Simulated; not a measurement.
## Migration barriers: interstitial Cu in LaCl3 (P6_3/m), charge state +1

Consider interstitial Cu in LaCl3 (P6_3/m), charge state +1. Computed with PBE, PAW (plane waves to 420 eV).

Cell of 64 host sites held at the relaxed PBE lattice; the Γ point alone; Fermi-Dirac width 0.01 eV, spin-restricted; finite-size errors left in. Static, classical nuclei. Spin-orbit coupling is left out. The charge state is imposed; whether it is stable for some Fermi level was not computed. Sites that were not tried may lie lower.

Barriers: single points on a 2×2×2 k-point mesh shifted by half a step along c at the bands' geometries.

```json
[
 {"Route": "one Cu atom jumps by itself", "Start site over the lowest site run (eV)": "0.00", "Hop (Å)": "2.28", "Forward barrier (eV)": "0.27", "Backward barrier (eV)": "0.27", "Neighbours at the start": "2 Cl at 2.20, Cl at 2.62, Cl at 2.81 Å", "Neighbours at the saddle": "2 Cl at 2.34, 2 Cl at 2.67 Å", "Saddle order": "first order", "Forward, on the band's own sampling (eV)": "0.27"}
]
```

Paths come from CI-NEB runs.   A further band (one Cu atom jumps by itself, 1.99 Å) gave 0.077 eV forward on its own sampling, 0.078 eV above the lowest site run, but a shoulder points to a second hump between its images, so it is not taken as a result.
